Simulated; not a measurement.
H on the 1x1 (0001) surface of PdCoO2 (cut with top plane O), one in a 1x1 cell, energies for each (7.1 Å²). Energies are against ½ H2(g), without zero-point or thermal terms; each row is named by its start. No converged result for: 1 more start.

Host crystal: PdCoO2, a metal or without a clear band gap (PBE).

Level of theory: PBE (plane waves to 420 eV, PAW).

Model: 7-atom slab (PdCo2O4) plus the H, 7.8 Å thick at the start under the adsorbate (thin: gaps and levels are the slab's own), 12x12x1 mesh, Fermi-Dirac 0.1 eV, dipole correction, 3 atoms held, the rest relaxed; each run with such symmetry as its start has; no spin (magnetic order not tried), no spin-orbit, no U, no dispersion correction.

A negative adsorption energy means that the adsorbate is more stable on the surface than in its reference. Heights count from the host atoms within 0.3 Å of the top one. In the hollow run H is held on a mirror plane, midway between two O atoms and 1.83 Å from Co, so it need not be at a minimum.

```tsv
starting site	E_ads (eV)	height (Å)	nearest host atom (Å)	bonded to	Δ work function (eV)	lateral drift (Å)
top O	-0.33	0.98	O 0.98	O	(withheld)	0.0
top Co	1.43	0.41	Co 1.50	Co	-2.99	0.0
hollow beside Co	1.08	(withheld)	O 1.46	Co	(withheld)	0.1
```

Problem. Some entries are withheld; supply them.

Solution. 
- top O, Δ work function (eV): -5.09
- hollow beside Co, height (Å): 0.30
- hollow beside Co, Δ work function (eV): -2.69
